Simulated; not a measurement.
Take MoGe2 (space group I4/mmm, No. 139; a = 3.337 Å, c = 8.289 Å; a cell from a computed database, its experimental status unchecked) as the base.

(Cell as relaxed with PBE.)

Levels (PAW, earlier PAW set): PBE (420 eV, no spin-orbit coupling); r2SCAN (500 eV, no spin-orbit coupling).

Each level relaxes its own structure.

```json
[
 {"base": "volume per atom", "PBE": "15.38 Å³", "r2SCAN": "15.04 Å³"},
 {"base": "lattice parameter a", "PBE": "3.337 Å", "r2SCAN": "3.319 Å"},
 {"base": "band gap", "PBE": "zero", "r2SCAN": "zero"}
]
```

It is then changed as follows: a hydrostatic pressure of 18 GPa.

```tsv
quantity	PBE	r2SCAN
c/a ratio	2.487	___
shortest interatomic distance	2.629 Å	___
band gap	zero	___
```

Task: Given the PBE results, estimate those of r2SCAN.

Result: 
- c/a ratio, r2SCAN: 2.475
- shortest interatomic distance, r2SCAN: 2.604 Å
- band gap, r2SCAN: zero

PBE's c/a ratio lies 0.012 above r2SCAN's; PBE's shortest interatomic distance lies 0.025 Å above r2SCAN's (0.9 %); the two agree on the band gap. Neither level is exact; r2SCAN is the comparison here, not a measurement.

Load acts through the strain it causes; cell and atoms are relaxed under it. Stability against distortions was not tested. Competing high-pressure phases were not computed. All final runs are without spin polarisation.
